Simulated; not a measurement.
Effect of Ta vacancy, symmetric start on TaS2

The parent structure is a 27-atom supercell of TaS₂ in the CdI2 type structure (space group P-3m1, No. 164; a = 3.329 Å, c = 5.786 Å; layered, stacked along the Cartesian z axis) at its relaxed geometry. This is the undistorted 1T phase, held at full symmetry without the charge-density wave that real 1T-TaS₂ forms on cooling; the atoms' shifts around the vacancy can include part of that distortion.

One thing is altered: one Ta atom is removed, atoms relaxed at fixed cell.

Level of theory: PBE-D3(BJ), PAW, cutoff 420 eV, scalar-relativistic without spin-orbit coupling, earlier PAW set. k-mesh 5×4×4 (Γ-centred); smearing 0.05 eV (Fermi–Dirac).

```tsv
quantity	base	changed	shift
mean distance from the defect site to its nearest host atoms	4.66 bohr	4.60 bohr	-0.06 bohr
```

The cell is small, so the values are those of an ordered compound at a high defect concentration; dilute-limit values will differ. The defect started on the symmetric site and kept its symmetry, so it may sit on a saddle. All final runs are without spin polarisation. An odd electron count without spin: TaS2. The defect cell is not spin-polarised.
